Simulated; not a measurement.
B, pressure series

Take B in a hypothetical structure (space group Cmce, No. 64; a = 2.938 Å, b = 5.324 Å, c = 3.264 Å) as the base. It is not the form boron takes at ambient pressure, which is built of linked icosahedra.

Cell and atoms are relaxed at each pressure.

Level of theory: DFT with PBE, PAW potentials and a 420 eV plane-wave cutoff, without spin-orbit coupling.

Notes on the quantities. enthalpy: H = E + PV relative to the base's energy.

| case | enthalpy | density |
|---|---|---|
| base | – | 2.81 g/cm³ |
| P = −2 GPa | -0.08 eV/atom | 2.79 g/cm³ |
| P = −1 GPa | -0.04 eV/atom | 2.80 g/cm³ |
| P = 0.3 GPa | +0.01 eV/atom | 2.82 g/cm³ |
| P = 0.7 GPa | +0.03 eV/atom | 2.82 g/cm³ |
| P = 1.5 GPa | +0.06 eV/atom | 2.83 g/cm³ |
| P = 3 GPa | +0.12 eV/atom | 2.84 g/cm³ |
| P = 5 GPa | +0.20 eV/atom | 2.87 g/cm³ |
| P = 7.5 GPa | +0.29 eV/atom | 2.89 g/cm³ |
| P = 10 GPa | +0.39 eV/atom | 2.92 g/cm³ |

Relaxations keep the symmetry of their start, so a distortion to a lower symmetry or another phase is not found.
